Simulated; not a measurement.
# (Cd,Be)Te alloys, zinc blende start, 16-atom cells

Cells and atoms relaxed. Order is of the mixed sites (0 random, negative unlike neighbours favoured); cells of high symmetry are ordered arrangements. Sheared cells and those that changed their type are left out. Enthalpies are against end members in the zinc blende type.

These are PBE (plane waves to 420 eV, PAW) values and carry that method's errors. No spin–orbit coupling; with elements this heavy it can move edges by tenths of an eV.

| site fractions | space group | order in the first shell | volume (Å³/atom) | mixing enthalpy (meV a site of the first mixed sublattice) | PBE gap (eV) |
|---|---|---|---|---|---|
| (1) Cd 0.625, Be 0.375 | R3m | -0.07 | 30.83 | 165 | … |
| (2) Cd 0.750, Be 0.250 | Amm2 | -0.11 | 32.51 | 117 | 0.90 |
| (3) Cd 0.750, Be 0.250 | Amm2 | -0.11 | 32.51 | 117 | 0.90 |
| (4) Cd 0.750, Be 0.250 | Amm2 | -0.11 | 32.51 | 117 | 0.90 |

**Question.** Fill in the missing entries.

**Answer.** 
- (1) Cd 0.625, Be 0.375, PBE gap (eV): 1.16
